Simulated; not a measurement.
# Response to strain in AlAs

The reference is AlAs in the zinc blende structure (space group F-43m, No. 216; a = 5.7281 Å). Axes: x, y, z lie along the cube axes.

Strains are applied to the cell and any free atomic positions relax; under stress the whole cell relaxes.

Calculations: PBE/PAW, scalar-relativistic without spin-orbit coupling, earlier PAW set.

Candidates:
(a) isotropic strain −4.93 %
(b) isotropic strain −5.08 %
(c) tensor shear ε_yz = +2.77 %
(d) strain tensor (xx, yy, zz, yz, xz, xy) = (+2.45, −0.88, −0.45, +0.47, +0.14, +0.77) %
(e) uniaxial stress, 3 GPa tension along z

For the base:

The smallest direct gap comes out as 1.78 eV.

Question: Order them by smallest direct gap, lowest first.

Answer: (c) tensor shear ε_yz = +2.77 % (1.46 eV), (e) uniaxial stress, 3 GPa tension along z (1.56 eV), (d) strain tensor (xx, yy, zz, yz, xz, xy) = (+2.45, −0.88, −0.45, +0.47, +0.14, +0.77) % (1.58 eV), (a) isotropic strain −4.93 % (3.01 eV), (b) isotropic strain −5.08 % (3.05 eV)

Beyond what the load breaks, stability against distortions was not tested.
